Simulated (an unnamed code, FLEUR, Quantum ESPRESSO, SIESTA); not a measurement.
## Code comparison for Mg2Ge (Fm-3m, 3 atoms in the cell)

Self-consistent single point.

```
Mg2Ge
1.0
    0.00000     3.19500     3.19500
    3.19500     0.00000     3.19500
    3.19500     3.19500     0.00000
Mg Ge
2 1
Direct
  0.25000   0.25000   0.25000
  0.75000   0.75000   0.75000
  0.00000   0.00000   0.00000
```

Shared settings, as the unnamed code writes them: kpoints.mp_grid.grid = 7 7 7; magnetization.spin_orbit = true; scf.occupations.method = fermi_dirac; scf.occupations.width = 0.0015 Ry. Potentials and cutoffs stand in the table.

```
code                                                                                                                                                                   model  pressure (GPa)  gap on the mesh (eV)           cutoff
----------------  ----------------------------------------------------------------------------------------------------------------------------------------------------------  --------------  --------------------  ---------------
Quantum ESPRESSO                                                              PBE, spin-orbit coupling, PseudoDojo fully relativistic norm-conserving (PBE) pseudopotentials            0.81                 0.214            85 Ry
unnamed                                                                                                                      PBE with spin-orbit coupling, default PAW files            0.72                     –          30.9 Ry
SIESTA            GGA PBE with spin-orbit coupling, numerical atomic orbitals DZP, PseudoDojo PBE fully relativistic norm-conserving potentials (rewritten from UPF to PSML)               –                 0.117      grid 400 Ry
FLEUR                                                              PBE, all-electron FLAPW (FLEUR), scalar-relativistic valence with spin-orbit coupling in second variation               –                 0.240  Kmax 4.3 1/bohr
```

A dash marks a value that a program does not give, or that is left out as unsure.

No gap is tabulated for the unnamed code.

Gaps are read on the mesh. The 7 7 7 mesh contains Γ but not X, where the conduction band of Mg2Ge has its minimum, so these values lie above each program's true indirect gap.

The spread over the programs that give each value: pressure within 0.10 GPa; gap on the mesh within 0.123 eV.

SIESTA uses small atom-centred bases, whose incompleteness enters pressures, forces and empty levels differently from a plane-wave cutoff. FLEUR treats all electrons, but the usual bases taken here (sphere radii, linearisation, local orbitals, empty states) were not tested for convergence, so the values are no reference for the others.

The starting cell has typed, rounded lattice constants, without a prior relaxation at this level.

Keys are those of the unnamed code.
